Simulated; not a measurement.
Starting geometry of a relaxation of a model of amorphous Si30N41Li3, as a machine-learned potential (CHGNet) left it. It is a model cell: composition and starting density were chosen by hand, and all elements were melted together.

```
CELL_PARAMETERS angstrom
      9.34529     0.00000     0.00000
      0.00000     9.34529     0.00000
      0.00000     0.00000     9.34529
ATOMIC_POSITIONS crystal
  Si 0.86106 0.17793 0.47352
  Si 0.14718 0.88530 0.13046
  Si 0.92018 0.75997 0.35490
  Si 0.53677 0.10502 0.55752
  Si 0.68281 0.96197 0.38941
  Si 0.21776 0.32141 0.29908
  Si 0.61070 0.58235 0.70455
  Si 0.88277 0.41078 0.68678
  Si 0.89542 0.81114 0.97107
  Si 0.45109 0.54667 0.29178
  Si 0.80470 0.51382 0.96194
  Si 0.40509 0.91086 0.28194
  Si 0.37192 0.68006 0.09014
  Si 0.79021 0.46797 0.27240
  Si 0.65053 0.38148 0.47431
  Si 0.33243 0.64182 0.80316
  Si 0.30462 0.38449 0.04478
  Si 0.14954 0.93313 0.79885
  Si 0.80450 0.25585 0.00107
  Si 0.63317 0.00902 0.06662
  Si 0.12921 0.20888 0.59580
  Si 0.04612 0.74035 0.66108
  Si 0.13083 0.45339 0.77212
  Si 0.12100 0.99156 0.44023
  Si 0.36566 0.40637 0.56377
  Si 0.60490 0.76444 0.87022
  Si 0.32826 0.10483 0.04901
  Si 0.05572 0.58191 0.13849
  Si 0.89858 0.04647 0.20046
  Si 0.51260 0.18515 0.83979
  N  0.71783 0.08067 0.52963
  N  0.45595 0.98712 0.11435
  N  0.62081 0.51663 0.35324
  N  0.15550 0.03403 0.63941
  N  0.13288 0.41619 0.15425
  N  0.17841 0.19582 0.42389
  N  0.43100 0.53764 0.67776
  N  0.65303 0.16036 0.95455
  N  0.18958 0.70904 0.11506
  N  0.88062 0.37089 0.86679
  N  0.75491 0.80179 0.38909
  N  0.93441 0.63258 0.00202
  N  0.22368 0.77001 0.72491
  N  0.42867 0.74108 0.92703
  N  0.71523 0.86701 0.97462
  N  0.04518 0.80605 0.48486
  N  0.42399 0.50448 0.11565
  N  0.79445 0.31914 0.38031
  N  0.50185 0.28439 0.52302
  N  0.30804 0.23436 0.17038
  N  0.95165 0.25763 0.61311
  N  0.96047 0.87204 0.15193
  N  0.76276 0.40714 0.10359
  N  0.22436 0.94337 0.28897
  N  0.00750 0.55538 0.68101
  N  0.66378 0.58561 0.88075
  N  0.93287 0.15096 0.06281
  N  0.22585 0.34407 0.66457
  N  0.47761 0.06055 0.71989
  N  0.19469 0.98866 0.97688
  N  0.72105 0.46304 0.62285
  N  0.93509 0.58797 0.28766
  N  0.60520 0.76316 0.68629
  N  0.36260 0.24152 0.92286
  N  0.31657 0.46250 0.39293
  N  0.49579 0.97319 0.42730
  N  0.23615 0.51113 0.90212
  N  0.44306 0.73158 0.25735
  N  0.71642 0.04111 0.22429
  N  0.95832 0.05979 0.37330
  N  0.97834 0.85191 0.80613
  Li 0.42215 0.87398 0.64309
  Li 0.07822 0.26654 0.01035
  Li 0.60209 0.71555 0.47048
```

Level of theory: PBE, scalar-relativistic without spin-orbit coupling (plane waves to 420 eV, PAW). Sampling: the zone centre alone; Fermi-Dirac width 0.02 eV; no spin polarisation. The cell may change its volume and shape.

Bonds are counted up to Si-Si 2.60 Å, Si-N 2.20 Å, Si-Li 2.65 Å, N-N 1.70 Å, N-Li 2.39 Å, Li-Li 2.86 Å. Two cations that share two anions don't count as bonded, nor two that share one unless they lie closer than Si-Si 2.38 Å, Si-Li 2.58 Å, Li-Li 2.78 Å.

Task: What does the relaxation do?

Result: The energy falls by 33 meV/atom in 21 steps, and the largest force component goes from 1.36 to 0.013 eV/Å. Self-consistency was reached. The volume changes by +4.0 %, to 848.7 Å³ (the energy change holds a step of up to some meV/atom where a fresh plane-wave basis is taken at the new cell). Stress components of up to 0.0 GPa stay. Mean coordination at one set of cut-offs (Li counts N alone; Si counts close Si and Li neighbours as well as N): Si 4.13 to 4.00, N 3.15 to 3.17, Li 3.00 to 3.33. A later run seeded with moments lost them.

Task: Which 6 atoms move most, and how (Å, apart from the cell's own change and a common shift)?

Result: 
```csv
atom,dx,dy,dz
Li73,0.05,-0.13,0.87
N40,0.28,0.14,-0.10
N50,-0.26,0.03,-0.15
Si23,-0.21,0.00,0.17
N58,-0.20,-0.04,0.17
N64,0.24,0.11,-0.02
```
